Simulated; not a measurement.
ZnTe under load (space group F-43m), r2SCAN with spin-orbit coupling, rigid bands. Condition of this run: hydrostatic pressure 2 GPa (the target of the relaxation). Band gap 1.70 eV, N_c = 1.03e18 cm⁻³ and N_v = 1.53e19 cm⁻³ at 300 K, conductivity masses of 0.125 mₑ (electrons) and 0.452 mₑ (holes). Take k_BT = 0.02585 eV.

Question: What thermal injection velocity √(2k_BT/πm) limits a ballistic channel?

Answer: 1.52e7 cm/s for electrons and 8.00e6 cm/s for holes, a ratio of √(m_h/m_e) = 1.90, for dilute carriers.

Question: What built-in voltage has an abrupt junction with N_A = 1e17 and N_D = 1e17 cm⁻³, all dopants ionised?

Answer: V_bi = E_g/e − (k_BT/e) ln(N_c N_v/(N_A N_D)) = 1.70 − 0.02585 × 7.36 = 1.51 V, for the computed gap.

Question: Find the intrinsic carrier density and the intrinsic Fermi level.

Answer: n_i = √(N_c N_v) exp(−E_g/2k_BT) = 3.97e18 × exp(−32.88) = 2.1e4 cm⁻³. The level lies (k_BT/2) ln(N_v/N_c) = 35 meV from mid-gap (positive towards the conduction band). Each 0.1 eV added to the gap lowers n_i by a factor of 6.9.

Rigid bands with the computed gap; masses take one relaxation time for all states.
